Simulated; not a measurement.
Subject: the energy of the reaction as written. Reaction: 4 cell B + Pt (fcc) → cell A + Ni (fcc). The sign is products less reactants.

Cell A: a periodic stack of composition Ni19PtSi104, 3.26 g/cm³, strained in plane, with a, b and their angle held at those of Si (diamond, Fd-3m); spin state with PBE: no moments, k-point mesh 6×6×1.
```xyz
124
Lattice="7.7357 0.0000 -0.0001 -3.8679 6.6993 0.0001 -1.9347 1.1170 41.6026" Properties=species:S:1:pos:R:3 pbc="T T T"
Si    -0.0019     2.2342    40.8811
Ni     0.0001     0.0004     0.0948
Si     0.0002     2.2330     0.6916
Si    -1.9331     3.3492     2.3641
Ni     0.0001     2.2330     3.1209
Si     1.9352     1.1158     3.8725
Si    -0.0001     2.2332     5.4687
Ni     1.9353     1.1158     6.2340
Si    -1.9409     3.3537     6.9911
Si     1.9407     1.1126     8.5952
Ni    -1.9480     3.3578     9.3342
Si    -0.0003     2.2333    10.0189
Si    -2.0171     3.3977    11.7563
Pt    -0.0004     2.2333    12.4274
Si     2.0163     1.0690    13.2918
Si     1.9474     1.1088    15.6478
Si    -1.9353     3.3504    16.4069
Si    -1.9354     3.3505    18.7843
Si    -0.0006     2.2335    19.5727
Si    -0.0006     2.2335    21.9446
Si     1.9326     1.1173    22.7371
Si     1.9329     1.1172    25.1069
Si    -1.9335     3.3494    25.8988
Si    -1.9338     3.3496    28.2675
Si    -0.0005     2.2334    29.0575
Si    -0.0004     2.2334    31.4258
Si     1.9337     1.1167    32.2134
Si     1.9337     1.1167    34.5828
Si    -1.9344     3.3499    35.3695
Si    -1.9343     3.3499    37.7420
Si    -0.0006     2.2335    38.5224
Si    -1.9346     5.5817    40.8813
Ni    -1.9334     3.3493     0.0950
Si    -1.9325     5.5834     0.6866
Si    -3.8678     6.7001     2.3642
Ni    -1.9314     5.5841     3.1122
Si     0.0001     4.4675     3.8726
Si    -1.9319     5.5841     5.4594
Ni    -0.0001     4.4680     6.2340
Si    -3.8680     6.6915     6.9912
Si    -0.0003     4.4746     8.5953
Ni    -3.8682     6.6836     9.3342
Si    -1.9352     5.5824    10.1274
Si    -3.8683     6.6040    11.7564
Ni    -1.9263     5.5877    12.4125
Si    -0.0004     4.5621    13.2919
Si    -0.0007     4.4830    15.6479
Si    -3.8686     6.6990    16.4070
Si    -3.8686     6.6988    18.7844
Si    -1.9398     5.5802    19.5852
Si    -1.9377     5.5813    21.9540
Si    -0.0006     4.4657    22.7372
Si    -0.0005     4.4659    25.1070
Si    -3.8684     6.7008    25.8988
Si    -3.8684     6.7004    28.2674
Si    -1.9342     5.5832    29.0551
Si    -1.9342     5.5832    31.4242
Si    -0.0004     4.4668    32.2131
Si    -0.0003     4.4667    34.5824
Si    -3.8684     6.6994    35.3705
Si    -3.8683     6.6994    37.7434
Si    -1.9343     5.5826    38.5227
Si     3.8685     2.2343    40.8811
Ni     3.8680    -0.0001     0.0876
Si     3.8680     2.2316     0.6865
Si     1.9333     3.3492     2.3640
Ni     3.8680     2.2302     3.1121
Si     5.8008     1.1159     3.8724
Si     3.8677     2.2307     5.4592
Ni     5.8002     1.1158     6.2339
Si     1.9407     3.3537     6.9910
Si     5.7943     1.1126     8.5952
Ni     1.9474     3.3578     9.3341
Si     3.8676     2.2344    10.1272
Si     2.0163     3.3977    11.7562
Ni     3.8675     2.2240    12.4124
Si     5.7186     1.0690    13.2917
Si     5.7869     1.1088    15.6477
Si     1.9339     3.3505    16.4069
Si     1.9341     3.3505    18.7843
Si     3.8672     2.2395    19.5851
Si     3.8673     2.2371    21.9539
Si     5.8020     1.1173    22.7370
Si     5.8018     1.1172    25.1069
Si     1.9324     3.3494    25.8986
Si     1.9328     3.3496    28.2673
Si     3.8673     2.2331    29.0549
Si     3.8673     2.2332    31.4240
Si     5.8011     1.1166    32.2129
Si     5.8013     1.1166    34.5822
Si     1.9336     3.3501    35.3704
Si     1.9336     3.3500    37.7433
Si     3.8678     2.2335    38.5225
Si     1.9333     5.5831    40.8833
Ni     1.9336     3.3493     0.0948
Si     1.9328     5.5834     0.6865
Si     0.0001     6.6993     2.3572
Ni     1.9316     5.5841     3.1121
Si     3.8680     4.4662     3.8580
Si     1.9316     5.5841     5.4593
Ni     3.8677     4.4663     6.2051
Si    -0.0001     6.6994     7.0094
Si     3.8675     4.4664     8.5647
Ni    -0.0003     6.6995     9.3673
Si     1.9346     5.5824    10.1273
Si    -0.0004     6.6996    11.7755
Ni     1.9255     5.5877    12.4125
Si     3.8674     4.4665    13.2627
Si     3.8672     4.4666    15.6250
Si    -0.0007     6.6997    16.4624
Si    -0.0007     6.6997    18.8240
Si     1.9385     5.5802    19.5852
Si     1.9365     5.5813    21.9540
Si     3.8673     4.4665    22.7485
Si     3.8674     4.4665    25.1150
Si    -0.0005     6.6996    25.8952
Si    -0.0005     6.6997    28.2648
Si     1.9332     5.5832    29.0548
Si     1.9333     5.5831    31.4239
Si     3.8673     4.4665    32.2121
Si     3.8674     4.4665    34.5816
Si    -0.0002     6.6995    35.3710
Si    -0.0002     6.6995    37.7437
Si     1.9337     5.5829    38.5240
```

Cell B: a periodic stack of composition Ni5Si26, 3.16 g/cm³, strained in plane, with a, b and their angle held at those of Si (diamond, Fd-3m); spin state with PBE: no moments, k-point mesh 11×11×1.
```xyz
31
Lattice="3.8679 0.0000 0.0000 -1.9339 3.3497 0.0000 -1.9344 1.1168 41.4960" Properties=species:S:1:pos:R:3 pbc="T T T"
Si    -0.0004     2.2334    40.7882
Ni     0.0001     0.0000     0.1100
Si     0.0001     2.2331     0.7067
Si    -1.9339     3.3496     2.3798
Ni     0.0001     2.2331     3.1316
Si     1.9340     1.1165     3.8855
Si    -0.0001     2.2332     5.4811
Ni     1.9339     1.1166     6.2445
Si    -1.9340     3.3497     7.0079
Si     1.9337     1.1167     8.6034
Ni    -1.9342     3.3498     9.3574
Si    -0.0002     2.2332    10.1092
Si    -1.9341     3.3498    11.7823
Ni    -0.0002     2.2332    12.3790
Si     1.9337     1.1167    13.1967
Si     1.9335     1.1168    15.5546
Si    -1.9344     3.3499    16.3341
Si    -1.9344     3.3500    18.7065
Si    -0.0005     2.2334    19.4937
Si    -0.0004     2.2334    21.8631
Si     1.9335     1.1168    22.6509
Si     1.9336     1.1167    25.0198
Si    -1.9342     3.3499    25.8081
Si    -1.9342     3.3498    28.1768
Si    -0.0003     2.2333    28.9651
Si    -0.0002     2.2332    31.3339
Si     1.9337     1.1167    32.1218
Si     1.9338     1.1166    34.4912
Si    -1.9340     3.3497    35.2784
Si    -1.9341     3.3498    37.6509
Si    -0.0001     2.2332    38.4303
```

Reference: Ni (fcc, Fm-3m), 1 atom in the cell; spin state with PBE: net moment 0.6 μB a cell, k-point mesh 30×30×30 on the run's own vectors. Conventional cell: a = 3.521 Å, b = 3.521 Å, c = 3.521 Å, α = 90.00°, β = 90.00°, γ = 90.00°.

Reference: Pt (fcc, Fm-3m), 1 atom in the cell, k-point mesh 26×26×26 on the run's own vectors. Conventional cell: a = b = c = 3.972 Å, α = β = γ = 90.00°.

Plane-wave PAW calculations with the program, its default PAW set, cutoff 420 eV, 500 eV for r2SCAN. The structures are at rest with PBE, within the held lattices; other levels are single points on them. Neutral cells; Fermi-Dirac smearing of at most 0.10 eV in the solids, energies taken to zero width. The lattices are those relaxed with PBE or held as stated, so at other levels the solids can be strained, which adds to the spread. Larger cells are relaxed from a start prepared with the learned potential CHGNet, on a coarser mesh till forces fall under 0.03 eV/Å, which some starts already meet. A dispersion term (D3(BJ), or D4 for r2SCAN) was computed beside these levels and is taken off wherever the name lacks it. The PAW files were made for PBE and serve at the other functionals too. Space groups of crystals are read within 0.01 Å. Static lattices, no vibrational contributions. Cells are local rest points, mostly with their start's symmetry. The runs are scalar-relativistic, without spin-orbit coupling. No search over spin orders was made beyond those shown. Values are for these cell sizes. The cells' k-point meshes differ in density, so the last digit is unsettled. Cell A has symmetry Cm within 0.02 Å and got no random move, so less symmetric positions, which may lie lower, weren't tried. Cell B has symmetry R-3m within 0.02 Å and got no random move, so less symmetric positions, which may lie lower, weren't tried.

Levels: PBE, PBE+D3(BJ), r2SCAN, r2SCAN+D4.

Task: At which levels does the right-hand side lie lower?

Result: downhill: PBE (-0.21), PBE+D3(BJ) (-0.15), r2SCAN (-0.32), r2SCAN+D4 (-0.30) (values in eV; within 0.10 eV of zero counts as too close to call). The levels shown span 0.17 eV, from r2SCAN (-0.32) to PBE+D3(BJ) (-0.15).
